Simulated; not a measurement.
DFT, PBE, plane waves, the program's default PAW files: fluorite CeO2, atoms displaced (Ce32O64), 96 atoms. Basis and mesh were picked for this test and aren't claimed converged.

```json
{
 "cell": "10.82, 10.82, 10.82 Å; 90, 90, 90°",
 "distance_to_the_nearest_atom": "2.22 to 2.35 Å",
 "task": "single point",
 "k mesh": "1×1×1",
 "hamiltonian.xc": "pbe",
 "kind_of_files": "paw",
 "scf.occupations.method": "fixed",
 "output.forces": "true",
 "memory maximum (--max-ram)": "3150MiB",
 "accuracy": "medium (default)",
 "basis.precision": "auto (default)",
 "basis.xc_grid": "2 (default)",
 "scf.eigensolver.kind": "auto (default)",
 "scf.mixing.algorithm": "auto (default)",
 "scf.mixing.preconditioner": "auto (default)",
 "scf.convergence.dr2_threshold": "1e-06 (default)",
 "scf.lower_state_search": "light (default)",
 "k-points after symmetry": "1",
 "bands_at_the_start": "480",
 "electrons": "768",
 "plane waves at Γ": "24837",
 "cutoff (eV)": "420",
 "FFT grid": "75×75×75",
 "symmetry_operations": "1"
}
```

It runs on a single node (Arm Neoverse V2, 96 cores on 1 socket, no SMT, 1 L3 cache group).

Run on 32 threads, it takes 5.9 s from launch to exit:

```bash
OMP_NUM_THREADS=32 DFT_TIMINGS=1 dft run --backend cpu --threads 32 --max-ram 3150MiB --events-out run.ndjson --runs-dir run.runs --progress --plain run.yaml
```

From its output:

```
precision: basis.precision auto
Crystal: 96 atoms, lattice volume = 1267.426 Å³
Basis set: ecut = 420 eV, 24837 PW (Γ), exchange–correlation on 150×150×150 points (8 copies of the dense FFT grid, shifted against one another)
Bands: 480, of which v1, the nominal top of the filled ones, is band 384 counted from 1 (383 counted from 0)
Symmetry: 1 space group operations
k-points: 1
Initial density: superposition of atomic densities (neutral atoms: chi_scale 0, normalization atom), corrected by the library's trained network
Initial wavefunctions: pseudopotential atomic-orbital guess
Eigensolver: davidson (1 slots, one band per worker (shared LLC: teams do not pay))
Memory: 3.08 GiB modelled of 2.80 GiB budget (scf loop, 110 %)
Memory: 1.50 GiB modelled of 2.80 GiB budget (cold-start seed, 54 %)
Memory: 1.96 GiB modelled of 2.80 GiB budget (energy derivatives, 70 %)
all-band conjugate gradients solve this SCF's bands in a leaner and slower form, since memory is short
preconditioner: auto → Resta
...
── phase timings ───────────────────────
phase                  total
diag                  4.719s
potential             0.235s
density               0.205s
complement_search     0.159s
forces                0.111s
mixing                0.043s
xc_out                0.016s
paw_out               0.006s
energy                0.002s
energy_assemble       0.001s
fermi                 0.000s
hubbard               0.000s
efg                   0.000s
work_function         0.000s
charged_cell          0.000s
Σ                     5.495s
```

Times are wall-clock medians of two to five runs, from launch to exit, with nothing else on the machine. Unless noted, each process is bound to its own block of adjacent cores. Build: release build for Arm (Neoverse V2), one process with threads. Other compilers and libraries give other times. Scratch files lie in a memory file system.

**Question.** Read the timing block: which change would cut the largest part, on the same cores and with the result kept within 1.0 meV/atom in energy, 10 meV/Å in forces (largest component)?

**Answer.** The largest part is band solves (diag), 80 % of the time from launch to exit. One change that relieves it (others may too): going from --max-ram 3150MiB to --max-ram 10510MiB, one of the fastest among the values tried that keep the result: 5.9 s to 4.2 s (1.4× as fast). The largest move is in band solves (diag): 4.7 s to 3.2 s. The plan models 3.1 GiB in the first run and 4 GiB in the second, and the runs differ in these notices: gemm_arenas_ram_narrowed, single_precision_ram_shed, subspace_factor_ram_capped, xc_sum_core_ram_shed, xc_sum_sets_ram_shed. Applications of H to a band go from 12524 to 12523. These two results differ by: energy under 0.001 meV/atom, forces (largest component) under 0.001 meV/Å. Others tried: --max-ram 7780MiB (4.2 s); --max-ram 5750MiB (4.2 s); --max-ram 200GiB (4.2 s); --max-ram 4260MiB (5.5 s).

Keys are those of the program.
